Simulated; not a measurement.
```yaml
crystal:
  lattice:
    - [4.40354, 0.00000, 0.00000]
    - [0.00000, 6.21988, 0.00000]
    - [0.00000, 0.00000, 28.46053]
  atoms:
    - { symbol: Al, position: [0.00000, 0.93820, 0.99647] }
    - { symbol: Sb, position: [0.50000, 0.19021, 0.00303] }
    - { symbol: Al, position: [0.50000, 0.43820, 0.08016] }
    - { symbol: Sb, position: [0.00000, 0.69021, 0.07359] }
    - { symbol: Cd, position: [0.00000, 0.99660, 0.14619] }
    - { symbol: S, position: [0.50000, 0.24821, 0.14980] }
    - { symbol: Cd, position: [0.50000, 0.52472, 0.22089] }
    - { symbol: S, position: [0.00000, 0.75502, 0.22120] }
    - { symbol: Cd, position: [0.00000, 0.02093, 0.29172] }
    - { symbol: S, position: [0.50000, 0.25566, 0.29043] }
    - { symbol: Cd, position: [0.50000, 0.51929, 0.36162] }
    - { symbol: S, position: [0.00000, 0.75488, 0.36183] }
    - { symbol: Cd, position: [0.00000, 0.01923, 0.43269] }
    - { symbol: S, position: [0.50000, 0.25437, 0.43211] }
    - { symbol: Cd, position: [0.50000, 0.51874, 0.50289] }
    - { symbol: S, position: [0.00000, 0.75395, 0.50311] }
    - { symbol: Cd, position: [0.00000, 0.01874, 0.57374] }
    - { symbol: S, position: [0.50000, 0.25395, 0.57352] }
    - { symbol: Cd, position: [0.50000, 0.51923, 0.64393] }
    - { symbol: S, position: [0.00000, 0.75437, 0.64452] }
    - { symbol: Cd, position: [0.00000, 0.01929, 0.71500] }
    - { symbol: S, position: [0.50000, 0.25488, 0.71480] }
    - { symbol: Cd, position: [0.50000, 0.52093, 0.78491] }
    - { symbol: S, position: [0.00000, 0.75566, 0.78619] }
    - { symbol: Cd, position: [0.00000, 0.02472, 0.85573] }
    - { symbol: S, position: [0.50000, 0.25502, 0.85542] }
    - { symbol: Cd, position: [0.50000, 0.49660, 0.93044] }
    - { symbol: S, position: [0.00000, 0.74821, 0.92683] }
```

The numbers are results of PBE (plane waves to 420 eV, PAW), not measurements. Scalar-relativistic, without spin–orbit coupling; with elements this heavy it can move edges by tenths of an eV. Its k-point mesh 6×4×1, Fermi–Dirac width 0.01 eV.

Problem. This cell holds two materials in layers. Name them, and give its gap.

Solution. A (110) superlattice of 2 layers of AlSb and 12 of CdS (both in the zinc blende type), in-plane lattice that of AlSb; the cell holds Al2Sb2Cd12S12 (CdS held in this type, which need not be the stable form); the substrate's cell, relaxed on its own mesh, departs from cubic by 0.1 %.
The PBE gap of the superlattice over the mesh and listed points off it comes out as under 0.05 eV.
